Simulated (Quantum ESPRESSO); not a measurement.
Checking a run of Quantum ESPRESSO on Sr3Sn2S7 (Pbam, 24 atoms in the cell). The aim is a self-consistent single point with DFT, PBEsol, plane waves, PseudoDojo standard norm-conserving (PBESOL) pseudopotentials.

Cell that was meant: a = 11.2624 Å, b = 12.5583 Å, c = 3.9165 Å, α = 90.00°, β = 90.00°, γ = 90.00°.

Part of the input:

```fortran
 degauss = 0.0036749
/
&electrons
 conv_thr = 1.0d-3
 mixing_beta = 0.7
/
ATOMIC_SPECIES
```

Output, abridged:

```
     Message from routine setup:
     using ibrav=0 with symmetry is DISCOURAGED, use correct ibrav instead
     G-vector sticks info
   [... lines left out ...]

     number of k points=     3  Fermi-Dirac smearing, width (Ry)=  0.0037
                       cart. coord. in units 2pi/alat
        k(    1) = (   0.2500000   0.2242036   0.2875639), wk =   0.8000000
        k(    2) = (   0.2500000   0.2242036   0.8626917), wk =   0.8000000
        k(    3) = (   0.2500000   0.2242036  -1.4378194), wk =   0.4000000

     Dense  grid:   328107 G-vectors     FFT dimensions: ( 120, 144,  45)

     Initial potential from superposition of free atoms

     starting charge     199.9474, renormalised to     200.0000
     Self-consistent Calculation

     iteration #  1     ecut=    75.00 Ry     beta= 0.70

     Threshold (ethr) on eigenvalues was too large:
     Diagonalizing with lowered threshold

     total energy              =   -1349.90968015 Ry
     estimated scf accuracy    <       1.34531928 Ry

     iteration #  2     ecut=    75.00 Ry     beta= 0.70

     total energy              =   -1350.21467273 Ry
     estimated scf accuracy    <       0.88479127 Ry

     iteration #  3     ecut=    75.00 Ry     beta= 0.70

     total energy              =   -1350.42023249 Ry
     estimated scf accuracy    <       0.04999983 Ry

     iteration #  4     ecut=    75.00 Ry     beta= 0.70
     c_bands:  2 eigenvalues not converged

     total energy              =   -1350.43192996 Ry
     estimated scf accuracy    <       0.00772106 Ry

     iteration #  5     ecut=    75.00 Ry     beta= 0.70

     total energy              =   -1350.43363446 Ry
     estimated scf accuracy    <       0.00437456 Ry

     iteration #  6     ecut=    75.00 Ry     beta= 0.70
     c_bands:  1 eigenvalues not converged
     End of self-consistent calculation

     the Fermi energy is     7.9343 ev

!    total energy              =   -1350.43444193 Ry
     estimated scf accuracy    <       0.00005348 Ry
     smearing contrib. (-TS)   =      -0.00000005 Ry
     internal energy E=F+TS    =   -1350.43444188 Ry

     convergence has been achieved in   6 iterations

     Forces acting on atoms (cartesian axes, Ry/au):

     atom    1 type  1   force =     0.00222044    0.00000948   -0.00000000
     atom    2 type  1   force =    -0.00222044   -0.00000948   -0.00000000
     atom    3 type  1   force =     0.00222044   -0.00000948   -0.00000000
     atom    4 type  1   force =    -0.00222044    0.00000948   -0.00000000
   [... lines left out ...]
     Total force =     0.098246     Total SCF correction =     0.012482
   [... lines left out ...]

          total   stress  (Ry/bohr**3)                   (kbar)     P=       32.85
   0.00022660   0.00000000   0.00000000           33.33        0.00        0.00
   0.00000000   0.00024621   0.00000000            0.00       36.22        0.00
   0.00000000   0.00000000   0.00019707            0.00        0.00       28.99

   JOB DONE.
```

**Question.** Can these results be used? Check the input.

**Answer.** Not the forces: those on some atoms are badly wrong, though the energy, pressure and gap barely move. The input holds a convergence threshold that is too loose, which can do harm: a loop that stops early leaves an energy error of second order in the density error, but errors of first order in forces and stress. The run converged in 6 iterations, and against the sound input the free energy stays essentially unchanged (within 1 meV/atom), the pressure hardly changes (3.34 to 3.28 GPa), the largest force moves little (0.807 to 0.806 eV/Å) and the gap on the mesh moves little (1.486 to 1.487 eV). The largest force hides the damage: on the first Sn atom the force along x goes from 0.370 to -0.041 eV/Å. The full log also holds: “SCF correction compared to forces is large: reduce conv_thr to get better values”.

An input that runs soundly differs in these lines (not the only fix; some lines may just follow from the change or write a value another way):
```diff
- conv_thr = 1.0d-3
+ conv_thr = 1.0d-9
```

With that input, the run converged in 12 iterations: free energy E − TS -18373.5971 eV; top of the valence band (on the code's own zero) 7.17 eV; gap on the k-point mesh 1.49 eV; pressure 3.34 GPa; largest force (vector length) 0.807 eV/Å (DFT, PBEsol, plane waves, PseudoDojo standard norm-conserving (PBESOL) pseudopotentials).

On the sound input: the starting cell comes from a database of computed structures (which also holds hypothetical and non-ambient phases and stackings), without a prior relaxation at this level. Its lattice was rescaled by a random factor within 2.5 % of one. With a pressure of about 3 GPa the cell is away from its equilibrium volume at this level. The shifted mesh does not hold Γ, so a gap read on it misses any band edge there.
